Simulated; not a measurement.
AlP (F-43m) under hydrostatic pressure: band gap by PBEsol, rigid bands (plane waves, PAW, scalar-relativistic). The unloaded cell, whose axes the loads refer to:

```
AlP
1.0
    0.00000     2.73533     2.73533
    2.73533     0.00000     2.73533
    2.73533     2.73533     0.00000
Al P
1 1
Direct
  0.00000   0.00000   0.00000
  0.75000   0.75000   0.75000
```

```csv
hydrostatic pressure (GPa),volume per atom (Å³),band gap (eV)
-2,20.97,1.50
0,20.47,?
5,19.43,1.35
15,17.93,1.17
```

Question: Fit a straight line to band gap against the load over the rows given, and predict the row at 0 GPa.

Answer: The means are x̄ = 6.000 GPa and ȳ = 1.3400; Σ(x − x̄)(y − ȳ) = -2.820 and Σ(x − x̄)² = 146.0, so the slope is -19.3 meV per GPa, and the rows given lie within 9.3 meV of the line. At 0 GPa the line gives 1.46 eV; the calculation gives 1.45 eV, 0.41 % from it.

Question: With all rows, what volume deformation potential dE_g/d ln V follows?

Answer: A line through E_g against ln V has the slope 2.1 eV, so the gap narrows under compression.

Spin-orbit coupling is left out. Stresses and pressures are the targets of the relaxation. Gaps are resolved to about 0.01 eV. The structure type is held at every load. Geometry: cell and atoms relaxed with PBEsol.
